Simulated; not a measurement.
## Cost against accuracy: kpoints.mp_grid.grid for MoS2 (P1, 3 atoms in the cell)

```
CELL_PARAMETERS angstrom
      1.59215     0.91923     6.48210
     -1.59215     0.91923     6.48210
      0.00000    -1.83846     6.48210
ATOMIC_POSITIONS crystal
  Mo 0.98925 0.00590 0.00312
  S  0.42363 0.40411 0.41088
  S  0.25313 0.25601 0.25202
```

Computed with PBE0, PAW files made with PBE (plane waves).

Base settings: basis.ecutwfc = 420 eV; kpoints.mp_grid.grid = 5 5 5; hamiltonian.xc = pbe0; hamiltonian.pseudopotentials = {kind: paw} (the program's default PAW files); scf.occupations.method = fixed.

Misses are taken against the tightest run, 6 6 6, which need not be fully converged itself. The energy is the free energy per atom.

Core times come from one kind of shared machine and are given to one figure; runs under 30 s give none.

The starting cell comes from a database of computed structures (which also holds hypothetical and non-ambient phases and stackings), without a prior relaxation at this level. Its atoms were displaced at random from the sites of space group no. 160. The program's pressure includes its estimate of the finite-basis (Pulay) stress.

| kpoints.mp_grid.grid | energy less reference (meV/atom) | pressure less reference (GPa) | largest difference in the force on any atom (eV/Å) | core time / reference (rough) |
|---|---|---|---|---|
| 2 2 2 | 227.30 | 1.82 | 0.412 | – |
| 3 3 3 | -8.30 | -0.33 | 0.181 | – |
| 4 4 4 | -19.28 | -0.36 | 0.047 | 0.2 |
| 5 5 5 | -0.16 | 0.01 | 0.001 | 0.6 |
| 6 6 6 | 0.00 | 0.00 | 0.000 | 1 |

Coarsest setting among those run that, with all tighter ones, holds the energy within 1 meV/atom of the reference: 5 5 5, off by 0.16 meV/atom; its saving against the reference is no more than about a factor of 2 in time.

The step from 4 4 4 to 5 5 5: it takes the miss in the energy from 19 to 0.16 meV/atom, for roughly 2 times the time.

Keys are those of the program.
